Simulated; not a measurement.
The reference is CdIn₂Te₄ (space group I-4, No. 82; a = 6.2338 Å, c = 12.4200 Å). Axes: x, y, z lie along a, b, c of the conventional cell.

Calculations: PBEsol (PAW, no spin-orbit coupling).

It is then changed as follows: the cell is compressed by 3.00 % along x with no lateral relaxation; the atoms relax in the strained cell.

Q: Predict the stress tensor and what it implies for the stiffness.

A: Stress of the strained cell less that of the base (GPa, compression positive):
```
   1.19    0.00    0.00
   0.00    0.65    0.00
   0.00    0.00    0.72
```

Then −Δσ_ii/ε with ε = -0.0300 gives secant stiffness values (nonlinear terms included at this strain): C11 ≈ 40 GPa, C12 ≈ 22 GPa and C13 ≈ 24 GPa.

Whether these cells are dynamically stable was not tested.
